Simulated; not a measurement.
# What Ta → Zr does to Ta

Consider Ta in the bcc (W type) structure (space group Im-3m, No. 229; a = 3.320 Å).

One thing is altered: full substitution Ta → Zr, then cell and atoms are relaxed.

All numbers come from PBE (PAW; 420 eV plane waves; without spin-orbit coupling), earlier PAW set. Settings: 18×18×18 k-points, 0.05 eV Fermi–Dirac smearing, for the changed cell.

The density shrinks by 9.79 g/cm³ (16.43 g/cm³ → 6.64 g/cm³) and the lattice parameter a increases by 0.2537 Å (3.320 Å → 3.573 Å). The space group is still Im-3m (No. 229) and the shortest interatomic distance rises by 0.220 Å to 3.095 Å. The band gap remains zero.

No phonon test of stability was made. All final runs are without spin polarisation. This is not the structure that Zr has at room temperature and ambient pressure.
